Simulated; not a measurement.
Consider HgF₂ in the fluorite structure (space group Fm-3m, No. 225).

```yaml
crystal:
  lattice:
    - [0.00000, 2.76938, 2.76938]
    - [2.76938, 0.00000, 2.76938]
    - [2.76938, 2.76938, 0.00000]
  atoms:
    - { symbol: Hg, position: [0.00000, 0.00000, 0.00000] }
    - { symbol: F, position: [0.25000, 0.25000, 0.25000] }
    - { symbol: F, position: [0.75000, 0.75000, 0.75000] }
```

Cartesian axes are those of the cell as printed.

Calculations: DFT with PBEsol, PAW potentials and a 420 eV plane-wave cutoff, no SOC.

Base values:

The gap character comes out as direct at Γ and the band gap is 0.80 eV.

It is then changed as follows: compressive biaxial strain of 1.00 % in the plane normal to [001], as in epitaxy on a mismatched substrate; the out-of-plane cell vector and the atoms relax.

Task: Estimate the effect on the gap character.

Result: The gap character is still direct at Γ.

Task: How does this affect the energy relative to the base?

Result: The energy rises by 1.4 meV/atom.

Task: Estimate the effect on the band gap.

Result: The band gap decreases by 0.03 eV to 0.77 eV.

Task: Estimate the effect on the ratio −ε⊥/ε∥.

Result: The ratio −ε⊥/ε∥ is 1.02.

With Hg present, leaving out spin-orbit coupling can change the band edges. Stability against distortions was not tested. Labels are those of the standard path for the cell's own space group.
